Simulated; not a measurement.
SiH3 on the 1x1 (100) surface of rock-salt TiC (cut with top plane C + Ti), one in a 2x2 cell, energies for each (37.6 Å²). Energies are against SiH4(g) − ½ H2(g), without zero-point or thermal terms; each row is named by its start. No converged result for: 1 more start.

Host crystal: rock-salt TiC, a metal or without a clear band gap (PBE).

Level of theory: PBE (plane waves to 420 eV, PAW).

Model: 36-atom slab, 6.6 Å thick at the start under the adsorbate (thin: gaps and levels are the slab's own), 5x5x1 mesh, Fermi-Dirac 0.1 eV, dipole correction, 16 atoms held, the rest relaxed; each run with such symmetry as its start has; spin where the adsorbate may keep a moment, no spin-orbit, no U, no dispersion correction.

A negative adsorption energy means that the adsorbate is more stable on the surface than in its reference. Starts that drift may end in the same place. The run from top Ti kept a mirror plane along the row of Ti atoms, so SiH3 could not move sideways to bond to one C atom: its end is held by symmetry and need not be a true minimum. Heights count from the host atoms within 0.3 Å of the top one.

```tsv
starting site	E_ads (eV)	height (Å)	nearest host atom (Å)	bonded to	Δ work function (eV)	lateral drift (Å)	moment (μB)
top Ti	?	2.04	C 2.44	2 Ti	-0.04	1.6	0.0
hollow C-C-Ti-Ti	-1.12	1.90	C 1.84	C + 2 Ti	-0.52	1.0	–
bridge C-Ti (span 2.2 Å)	-1.12	1.90	C 1.84	C + 2 Ti	-0.52	0.8	–
```

**Question.** Fill in the missing entries.

**Answer.** 
- top Ti, E_ads (eV): 0.30
